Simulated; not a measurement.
The parent structure is SrTiO$_{3}$ in the cubic perovskite structure (space group Pm-3m, No. 221; a = 3.907 Å).

The other end (x = 1) is BaTiO$_{3}$ in the cubic perovskite structure (space group Pm-3m, No. 221): 12.74 Å³/atom, gap 2.17 eV; this end may not be an ambient phase.

Calculations: DFT with r2SCAN, PAW potentials and a 500 eV plane-wave cutoff, spin-orbit coupling left out.

Base values:

| Quantity | Result |
|---|---|
| Volume per atom | 11.93 Å³ |
| Band gap | 2.26 eV |

Modification: a fraction x = 0.5 of the Sr sites is given to Ba, ordered in a cell of 10 atoms (starting symmetry P4/mmm) and fully relaxed.

Tabulated Pauling electronegativity and covalent radius: Sr 0.95, 1.95 Å; Ba 0.89, 2.15 Å.

Starting cell:

```xyz
10
Lattice="-3.9510 0.0000 0.0000 0.0000 -3.9510 0.0000 0.0000 0.0000 7.9020" Properties=species:S:1:pos:R:3 pbc="T T T"
Ba     0.0000     0.0000     0.0000
Sr     0.0000     0.0000     3.9510
Ti    -1.9755    -1.9755     1.9755
Ti    -1.9755    -1.9755     5.9265
O      0.0000    -1.9755     1.9755
O      0.0000    -1.9755     5.9265
O     -1.9755    -1.9755     0.0000
O     -1.9755    -1.9755     3.9510
O     -1.9755     0.0000     1.9755
O     -1.9755     0.0000     5.9265
```

Estimate the effect on the volume per atom.

The volume per atom goes up by 0.406 Å³ to 12.33 Å³.

What happens to the gap character?

The gap character (in this cell's own zone, which can be folded) amounts to indirect, M → Γ.

What happens to the band gap?

The band gap falls by 0.05 eV, from 2.26 eV to 2.21 eV.

These are small ordered cells, not random alloys; other orderings at the same x differ. Stability against distortions was not tested. All final runs are without spin polarisation. Many cubic perovskites are stable only at high temperature; tilts and polar distortions were not tested. This is not the structure that BaTiO3 has at room temperature and ambient pressure. k-point labels follow each cell's own Brillouin zone.
